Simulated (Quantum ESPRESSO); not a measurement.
## Input and output of a self-consistent single point for MoPb₂O₅ (C2/m, 16 atoms in the cell) (Quantum ESPRESSO)

Method: LDA (PW92), PseudoDojo standard norm-conserving (LDA) pseudopotentials (plane waves; Quantum ESPRESSO).

Input:

```fortran
&CONTROL
 calculation = 'scf'
 outdir = './tmp/'
 pseudo_dir = './'
 verbosity = 'high'
 tprnfor = .true.
 tstress = .true.
/
&SYSTEM
 ibrav = 0
 celldm(1) = 14.527232162
 nat = 16
 ntyp = 3
 ecutwfc = 85
 occupations = 'fixed'
 nbnd = 76
/
&ELECTRONS
 conv_thr = 1.0e-11
 mixing_beta = 0.4
/
ATOMIC_SPECIES
Mo    95.9500  Mo.upf
Pb   207.2000  Pb.upf
O     15.9990  O.upf
ATOMIC_POSITIONS {angstrom}
Mo   10.823712261    0.000000000    2.295410572
Mo    0.475243739    0.000000000    4.447071428
Pb    6.542921072    0.000000000    1.722097328
Pb    4.756034928    0.000000000    5.020384672
Pb    1.611598990    0.000000000    0.760079996
Pb    9.687357010    0.000000000    5.982402004
O     7.116000000   -1.436785288    0.000000000
O     7.116000000    1.436785288    0.000000000
O     9.070034712    0.000000000    2.059221428
O     2.228921288    0.000000000    4.683260572
O     6.906674277   -1.499959863    5.251921504
O     4.392281723    1.499959863    1.490560496
O     4.392281723   -1.499959863    1.490560496
O     6.906674277    1.499959863    5.251921504
O    11.195781510    0.000000000    4.044005854
O     0.103174490    0.000000000    2.698476146
K_POINTS {automatic}
3 3 3  0 0 0
CELL_PARAMETERS {alat}
   0.925660921    -0.378354145     0.000000000
   0.925660921     0.378354145     0.000000000
  -0.381535162     0.000000000     0.877073088
```

Output, abridged:

```
     Message from routine setup:
     using ibrav=0 with symmetry is DISCOURAGED, use correct ibrav instead
     G-vector sticks info
     --------------------
     sticks:   dense  smooth     PW     G-vecs:    dense   smooth      PW
     Sum        4007    4007   1093               199371   199371   28441

     bravais-lattice index     =            0
     lattice parameter (alat)  =      14.5272  a.u.
     unit-cell volume          =    1883.4966 (a.u.)^3
     number of atoms/cell      =           16
     number of atomic types    =            3
     number of electrons       =       144.00
     number of Kohn-Sham states=           76
     kinetic-energy cutoff     =      85.0000  Ry
     charge density cutoff     =     340.0000  Ry
     scf convergence threshold =      1.0E-11
     mixing beta               =       0.4000
     number of iterations used =            8  plain     mixing
     Exchange-correlation= SLA  PW   NOGX NOGC
                           (   1   4   0   0   0   0   0)

     crystal axes: (cart. coord. in units of alat)
               a(1) = (   0.925661  -0.378354   0.000000 )
               a(2) = (   0.925661   0.378354   0.000000 )
               a(3) = (  -0.381535   0.000000   0.877073 )

     reciprocal axes: (cart. coord. in units 2 pi/alat)
               b(1) = (  0.540155 -1.321513  0.234972 )
               b(2) = (  0.540155  1.321513  0.234972 )
               b(3) = ( -0.000000  0.000000  1.140156 )

     ./Mo.upf
     Pseudo is Norm-conserving + core correction, Zval = 14.0
     Using radial grid of 1602 points,  6 beta functions with:

     ./Pb.upf
     Pseudo is Norm-conserving + core correction, Zval = 14.0
     Using radial grid of 1638 points,  6 beta functions with:

     ./O.upf
     Pseudo is Norm-conserving + core correction, Zval =  6.0
     Using radial grid of  926 points,  5 beta functions with:

     atomic species   valence    mass     pseudopotential
   [... lines left out ...]
        14        O      tau(  14) = (  0.3879700  0.9036700  0.7789300  )
        15        O      tau(  15) = (  0.9102700  0.9102700  0.5997800  )
        16        O      tau(  16) = (  0.0897300  0.0897300  0.4002200  )

     number of k points=    10
                       cart. coord. in units 2pi/alat
        k(    1) = (   0.0000000   0.0000000   0.0000000), wk =   0.0740741
        k(    2) = (   0.0000000   0.0000000   0.3800519), wk =   0.1481481
        k(    3) = (   0.1800515   0.4405044   0.0783241), wk =   0.2962963
        k(    4) = (   0.1800515   0.4405044   0.4583761), wk =   0.2962963
        k(    5) = (   0.1800515   0.4405044  -0.3017278), wk =   0.2962963
        k(    6) = (   0.3601031   0.0000000   0.1566483), wk =   0.1481481
        k(    7) = (   0.3601031   0.0000000   0.5367002), wk =   0.1481481
        k(    8) = (   0.3601031   0.0000000  -0.2234037), wk =   0.1481481
        k(    9) = (  -0.0000000  -0.8810088  -0.0000000), wk =   0.1481481
        k(   10) = (  -0.0000000  -0.8810088   0.3800519), wk =   0.2962963

     Dense  grid:   199371 G-vectors     FFT dimensions: (  90,  90,  81)

     Initial potential from superposition of free atoms

     starting charge     143.9912, renormalised to     144.0000
     Self-consistent Calculation

     iteration #  1     ecut=    85.00 Ry     beta= 0.40
     Davidson diagonalization with overlap

---- Real-time Memory Report at c_bands before calling an iterative solver
           570 MiB given to the printing process from OS
           518 MiB allocation reported by mallinfo(arena+hblkhd)
------------------
     ethr =  1.00E-02,  avg # of iterations =  2.0

     total energy              =   -1171.17140278 Ry
     estimated scf accuracy    <       8.09098580 Ry

     iteration #  2     ecut=    85.00 Ry     beta= 0.40
     Davidson diagonalization with overlap

---- Real-time Memory Report at c_bands before calling an iterative solver
           656 MiB given to the printing process from OS
           579 MiB allocation reported by mallinfo(arena+hblkhd)
------------------
     ethr =  5.62E-03,  avg # of iterations =  6.4

     total energy              =   -1172.67683833 Ry
     estimated scf accuracy    <       7.36235105 Ry

     iteration #  3     ecut=    85.00 Ry     beta= 0.40
   [... lines left out ...]
------------------
     ethr =  5.11E-03,  avg # of iterations =  3.1

     total energy              =   -1173.91994231 Ry
     estimated scf accuracy    <       0.12273437 Ry

   [... 13 blocks of this kind left out ...]

     iteration # 17     ecut=    85.00 Ry     beta= 0.40
     Davidson diagonalization with overlap

---- Real-time Memory Report at c_bands before calling an iterative solver
           754 MiB given to the printing process from OS
           627 MiB allocation reported by mallinfo(arena+hblkhd)
------------------
     ethr =  1.55E-13,  avg # of iterations =  3.0

     total energy              =   -1173.99325796 Ry
     estimated scf accuracy    <          1.8E-11 Ry

     iteration # 18     ecut=    85.00 Ry     beta= 0.40
     Davidson diagonalization with overlap

---- Real-time Memory Report at c_bands before calling an iterative solver
           754 MiB given to the printing process from OS
           627 MiB allocation reported by mallinfo(arena+hblkhd)
------------------
     ethr =  1.00E-13,  avg # of iterations =  2.5
     End of self-consistent calculation

          k = 0.0000 0.0000 0.0000 ( 24961 PWs)   bands (ev):

   -54.8292 -54.8291 -29.2528 -29.2522 -29.2461 -29.2459 -29.2058 -29.2039
   -10.7818 -10.5466 -10.4984 -10.4223 -10.0911 -10.0260  -9.9681  -9.9379
    -9.9308  -9.9230  -8.6769  -8.6738  -8.6600  -8.6456  -8.6324  -8.6238
    -8.5765  -8.5726  -8.5473  -8.5445  -8.5228  -8.5127  -8.4855  -8.4660
    -8.4469  -8.4368  -8.4219  -8.3916  -8.0750  -7.2522  -0.8675  -0.7780
    -0.4446   0.5725   1.4286   1.5666   1.8283   1.9103   1.9494   1.9876
     2.2850   2.3448   2.4307   2.7027   3.3258   3.4640   3.6014   3.8348
     4.1592   4.1704   4.2231   4.4183   4.6173   4.6669   4.7286   4.8261
     4.8313   5.0379   5.1501   5.3525   5.5820   5.7538   5.8267   6.1456
     9.2153   9.7972   9.9167  10.0492

     occupation numbers
     1.0000   1.0000   1.0000   1.0000   1.0000   1.0000   1.0000   1.0000
     1.0000   1.0000   1.0000   1.0000   1.0000   1.0000   1.0000   1.0000
     1.0000   1.0000   1.0000   1.0000   1.0000   1.0000   1.0000   1.0000
     1.0000   1.0000   1.0000   1.0000   1.0000   1.0000   1.0000   1.0000
     1.0000   1.0000   1.0000   1.0000   1.0000   1.0000   1.0000   1.0000
     1.0000   1.0000   1.0000   1.0000   1.0000   1.0000   1.0000   1.0000
     1.0000   1.0000   1.0000   1.0000   1.0000   1.0000   1.0000   1.0000
     1.0000   1.0000   1.0000   1.0000   1.0000   1.0000   1.0000   1.0000
     1.0000   1.0000   1.0000   1.0000   1.0000   1.0000   1.0000   1.0000
     0.0000   0.0000   0.0000   0.0000

          k = 0.0000 0.0000 0.3801 ( 24909 PWs)   bands (ev):

   -54.8292 -54.8291 -29.2528 -29.2523 -29.2461 -29.2460 -29.2058 -29.2040
   -10.7282 -10.5461 -10.5034 -10.4027 -10.1172 -10.0474  -9.9688  -9.9490
    -9.9438  -9.9190  -8.6787  -8.6770  -8.6505  -8.6456  -8.6342  -8.6173
    -8.5736  -8.5716  -8.5525  -8.5433  -8.5234  -8.5167  -8.4874  -8.4657
    -8.4606  -8.4444  -8.4244  -8.4180  -8.0433  -7.2451  -0.8994  -0.7598
    -0.5551   0.4837   1.5222   1.7573   1.7762   1.8788   1.9600   2.1261
     2.2863   2.3381   2.4175   2.8116   3.3863   3.6195   3.6304   3.8200
   [... lines left out ...]
     highest occupied, lowest unoccupied level (ev):     6.3330    9.1904
!    total energy              =   -1173.99325796 Ry
   [... lines left out ...]
     atom    4 type  2   force =    -0.00066645    0.00000000    0.00914490
     atom    5 type  2   force =    -0.00779894    0.00000000   -0.00303327
     atom    6 type  2   force =     0.00779894    0.00000000    0.00303327
     atom    7 type  3   force =     0.00000000    0.00044729    0.00000000
     atom    8 type  3   force =     0.00000000   -0.00044729    0.00000000
     atom    9 type  3   force =     0.00400442    0.00000000   -0.00096523
     atom   10 type  3   force =    -0.00400442    0.00000000    0.00096523
     atom   11 type  3   force =    -0.00188317   -0.00190823   -0.00101015
     atom   12 type  3   force =     0.00188317    0.00190823    0.00101015
     atom   13 type  3   force =     0.00188317   -0.00190823    0.00101015
     atom   14 type  3   force =    -0.00188317    0.00190823   -0.00101015
     atom   15 type  3   force =    -0.00506227    0.00000000   -0.00308392
     atom   16 type  3   force =     0.00506227    0.00000000    0.00308392

     Total force =     0.021591     Total SCF correction =     0.000010

          total   stress  (Ry/bohr**3)                   (kbar)     P=      -34.59
  -0.00026940   0.00000000   0.00001399          -39.63        0.00        2.06
  -0.00000000  -0.00022151   0.00000000           -0.00      -32.58        0.00
   0.00001399   0.00000000  -0.00021449            2.06        0.00      -31.55

   JOB DONE.
```

The run converged in 18 iterations.

The starting cell comes from a database of computed structures (which also holds hypothetical and non-ambient phases and stackings), without a prior relaxation at this level. Spin-orbit coupling is off. With a pressure of about -3 GPa the cell is away from its equilibrium volume at this level.

Cost on one core of a shared machine: roughly 20 min.
